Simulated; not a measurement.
System: CaV2O6 (C2/m, No. 12, 9 atoms in the cell). Method: r²SCAN-D4 (plane waves, PAW). The run warned that an interatomic distance in the relaxed cell lies near a switch of the D4 dispersion term, which can move the cell.

Numerical settings: plane-wave cutoff 500 eV, 12×12×6 k mesh (along the axes of the cell as run), gaussian smearing 0.02 eV, no spin polarisation, scalar-relativistic PAW data made under PBE.

Cell (relaxed at this level):

```cif
data_Ca2O12V4
_chemical_formula_sum 'Ca2 V4 O12'
_space_group_name_H-M_alt 'C2/m'
_space_group_IT_number 12
_space_group_name_Hall '-C 2y'
_cell_length_a 9.88784
_cell_length_b 3.63176
_cell_length_c 7.10470
_cell_angle_alpha 90.000
_cell_angle_beta 104.358
_cell_angle_gamma 90.000
loop_
_atom_site_label
_atom_site_type_symbol
_atom_site_symmetry_multiplicity
_atom_site_Wyckoff_symbol
_atom_site_fract_x
_atom_site_fract_y
_atom_site_fract_z
_atom_site_occupancy
Ca1 Ca 2 a 0.00000 0.00000 0.00000 1
V1 V 4 i 0.23049 0.00000 0.66885 1
O1 O 4 i 0.25190 0.00000 0.39815 1
O2 O 4 i 0.14507 0.50000 0.12252 1
O3 O 4 i 0.07949 0.00000 0.71988 1
```
(The calculation used a cell of 9 atoms; values per cell refer to that cell.)

Task: Estimate the band gap that the calculation returns.

Result: 
band gap: 3.19 eV (on the SCF k mesh)

Note: the relaxation could not lower the start's symmetry, so the cell can be a saddle point above a distorted one.

Computed values are for the static lattice.

The result took around 24 core-minutes (rough).
